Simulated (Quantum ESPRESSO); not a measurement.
Quantum ESPRESSO run on MgN₂O₆ (Pa-3, 36 atoms in the cell): self-consistent single point.

Level of theory: PBEsol, GBRV 1.5 ultrasoft (PBESOL) pseudopotentials (plane waves; Quantum ESPRESSO).

```
Mg(NO3)2
1.0
    7.53927     0.00000     0.00000
    0.00000     7.53927     0.00000
    0.00000     0.00000     7.53927
Mg N O
4 8 24
Cartesian
  3.76964   3.76964   3.76964
  0.00000   3.76964   0.00000
  0.00000   0.00000   3.76964
  3.76964   0.00000   0.00000
  5.10665   1.33701   2.43262
  2.43262   6.20226   5.10665
  6.20226   6.20226   6.20226
  1.33701   1.33701   1.33701
  1.33701   2.43262   5.10665
  6.20226   5.10665   2.43262
  2.43262   5.10665   1.33701
  5.10665   2.43262   6.20226
  4.22455   1.54269   6.20746
  3.31472   5.99658   1.33181
  7.08435   5.99658   2.43782
  0.45492   1.54269   5.10145
  0.45492   2.22695   1.33181
  7.08435   5.31232   6.20746
  3.31472   5.31232   5.10145
  4.22455   2.22695   2.43782
  6.20746   4.22455   1.54269
  1.33181   3.31472   5.99658
  2.43782   7.08435   5.99658
  5.10145   0.45492   1.54269
  1.33181   0.45492   2.22695
  6.20746   7.08435   5.31232
  5.10145   3.31472   5.31232
  2.43782   4.22455   2.22695
  1.54269   6.20746   4.22455
  5.99658   1.33181   3.31472
  5.99658   2.43782   7.08435
  1.54269   5.10145   0.45492
  2.22695   1.33181   0.45492
  5.31232   6.20746   7.08435
  5.31232   5.10145   3.31472
  2.22695   2.43782   4.22455
```

Reference input (self-consistent single point, DFT, PBEsol, plane waves, GBRV 1.5 ultrasoft (PBESOL) pseudopotentials): ecutwfc = 40 Ry; ecutrho = 200 Ry; occupations = fixed; potentials = {Mg: mg_pbesol_v1.4.uspp.F.UPF, N: n_pbesol_v1.2.uspp.F.UPF, O: o_pbesol_v1.2.uspp.F.UPF}; K_POINTS = automatic 3 3 3 0 0 0; nbnd = 116; conv_thr = 1e-11 Ry. This run's input differs from it in these lines:

```diff
@@ -12,4 +12,4 @@
  ntyp = 3,
- ecutwfc = 40,
- ecutrho = 200,
+ ecutwfc = 24,
+ ecutrho = 120,
  occupations = 'fixed',
```

Output (repeated stretches shortened):

```
     Self-consistent Calculation

     iteration #  1     ecut=    24.00 Ry     beta= 0.70

     negative rho (up, down):  8.440E-06 0.000E+00

     total energy              =   -1428.70110235 Ry
     estimated scf accuracy    <       5.28629812 Ry

     iteration #  2     ecut=    24.00 Ry     beta= 0.70

     negative rho (up, down):  2.350E-05 0.000E+00

     total energy              =   -1429.98749996 Ry
     estimated scf accuracy    <       6.94982525 Ry

     iteration #  3     ecut=    24.00 Ry     beta= 0.70

     negative rho (up, down):  3.013E-05 0.000E+00

     total energy              =   -1431.16338455 Ry
     estimated scf accuracy    <       0.03997102 Ry

   [... 8 blocks of this kind left out ...]

     iteration # 12     ecut=    24.00 Ry     beta= 0.70

     negative rho (up, down):  3.055E-05 0.000E+00

     total energy              =   -1431.19245360 Ry
     estimated scf accuracy    <          3.4E-11 Ry

     iteration # 13     ecut=    24.00 Ry     beta= 0.70

     negative rho (up, down):  3.055E-05 0.000E+00
     End of self-consistent calculation

     highest occupied, lowest unoccupied level (ev):     1.7729    5.6591

!    total energy              =   -1431.19245360 Ry
     estimated scf accuracy    <          2.4E-12 Ry

     convergence has been achieved in  13 iterations

     negative rho (up, down):  3.055E-05 0.000E+00

     Forces acting on atoms (cartesian axes, Ry/au):

     atom    1 type  1   force =     0.00000000    0.00000000   -0.00000000
     atom    2 type  1   force =     0.00000000    0.00000000   -0.00000000
     atom    3 type  1   force =     0.00000000   -0.00000000    0.00000000
     atom    4 type  1   force =    -0.00000000    0.00000000    0.00000000
     atom    5 type  2   force =    -0.00011701   -0.00011701    0.00011701
   [... 27 lines left out ...]
   [... lines left out ...]
     Total force =     0.216545     Total SCF correction =     0.000006
   [... lines left out ...]

     negative rho (up, down):  3.055E-05 0.000E+00
          total   stress  (Ry/bohr**3)                   (kbar)     P=     -632.17
  -0.00429738   0.00000000   0.00000000         -632.17        0.00        0.00
   0.00000000  -0.00429738   0.00000000            0.00     -632.17        0.00
   0.00000000   0.00000000  -0.00429738            0.00        0.00     -632.17

   JOB DONE.
```

The run converged in 13 iterations. Against the reference run the free energy rises by 978 meV/atom, the pressure goes from 0.31 to -63.22 GPa, the largest force goes from 0.085 to 1.136 eV/Å and the gap on the mesh goes from 3.850 to 3.886 eV.

The starting cell comes from a database of computed structures (which also holds hypothetical and non-ambient phases and stackings), without a prior relaxation at this level. The forces above 1 eV/Å come from the lowered cutoff, not from the geometry: at the reference cutoff the largest is 0.085 eV/Å. The pressure likewise carries the error of an incomplete plane-wave basis.

Cost on one core of a shared machine: roughly 2 min.
